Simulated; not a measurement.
Consider the energy of one form of C over another. The value is E(A) − E(B), in meV per atom.

A: C (C2/c), 2 atoms in the cell, strained: lattice held at the given values; this is a structure built by hand that this text hasn't matched to a measured one, k-point mesh 17×17×12 on the run's own vectors.
```xyz
2
Lattice="2.6562 0.0000 0.0000 -1.9582 1.7946 0.0000 -0.3490 -0.8973 2.4755" Properties=species:S:1:pos:R:3 pbc="T T T"
C      0.2727    -0.1061     0.0000
C     -1.2518     1.0033     1.2378
```

B: C (diamond, Fd-3m), 2 atoms in the cell, strained: lattice held at the given values, k-point mesh 14×14×16 on the run's own vectors.
```xyz
2
Lattice="2.5218 0.0000 0.0000 0.0000 2.5218 0.0000 -1.2609 -1.2609 1.7832" Properties=species:S:1:pos:R:3 pbc="T T T"
C      0.0000     0.0000     0.0000
C      0.0000     1.2609     0.8916
```

Computed with an electronic-structure code (plane waves, PAW), its PAW set soft_1, cutoff 420 eV, 500 eV for r2SCAN. The structures are at rest with PBE, within the held lattices; other levels are single points on them. Neutral cells; Fermi-Dirac smearing of at most 0.05 eV in the solids, energies taken to zero width. The lattices are those relaxed with PBE or held as stated, so at other levels the solids can be strained, which adds to the spread. A dispersion term (D3(BJ), or D4 for r2SCAN) was computed beside these levels and is taken off wherever the name lacks it. Nuclei at rest; no vibrational terms. No phonons were computed, so the higher form may be unstable once its symmetry is let go.

**Question.** Give the value at the level r2SCAN.

**Answer.** 2840 meV/atom for A less B, so C (diamond, Fd-3m) (B) lies lower.

**Question.** List the value at the remaining levels and say how far they part.

**Answer.** 
| Method | value (meV/atom) | less r2SCAN |
|---|---|---|
| PBE | 2673 | -167 |

The levels span 167 meV/atom, from PBE (2673) to r2SCAN (2840).

The program is a first-principles code.
